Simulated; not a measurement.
Starting structure for a constructed model of the (110) surface of bcc Nb, a layer of Zn in place of the third plane (bottom of the slab: a bare face, its two planes held).

```
CELL_PARAMETERS angstrom
      2.86732     0.00000     0.00000
     -0.95577     2.70334     0.00000
      0.00000     0.00000    27.50000
ATOMIC_POSITIONS crystal
  Nb 0.50000 0.50000 0.29633
  Nb 0.00000 0.00000 0.38146
  Nb 0.50000 0.50000 0.46660
  Zn 0.00000 0.00000 0.54257
  Nb 0.50000 0.50000 0.61854
  Nb 0.00000 0.00000 0.70367
```

Calculation: PBE (plane waves to 420 eV, PAW).

Set-up: 6 atoms, 11.2 Å thick at the start; mesh 14x14x1; 0.1 eV smearing; dipole correction on; 2 atoms held, the rest relaxed; held to the start's symmetry, so lower structures may exist; no spin, no spin-orbit, no U. Held atoms (counted from 1): 1, 2.

Q: Which atoms move most when this structure relaxes, how far, and what energy is gained?

A: the energy falls by 0.16 eV. In PBE it is, or lies within 0.01 eV a 1x1 cell of, the lowest of the 2 structures of its composition computed so far; larger cells were not tried. Moves over a fifth of the largest (Å, atoms counted from 1):

```
atom    Δx    Δy    Δz
----  ----  ----  ----
Nb5   0.00  0.00  0.32
Nb6   0.00  0.00  0.18
Zn4   0.00  0.00  0.15
```

Path of the relaxation:

| step | E − E_final (eV) | largest force component (eV/Å) |
|---|---|---|
| 1 | 0.163 | 1.220 |
| 2 | 0.073 | 0.862 |
| 3 | 0.002 | 0.091 |
| 4 | 0.000 | 0.005 |
| 5 | 0.000 | 0.005 |
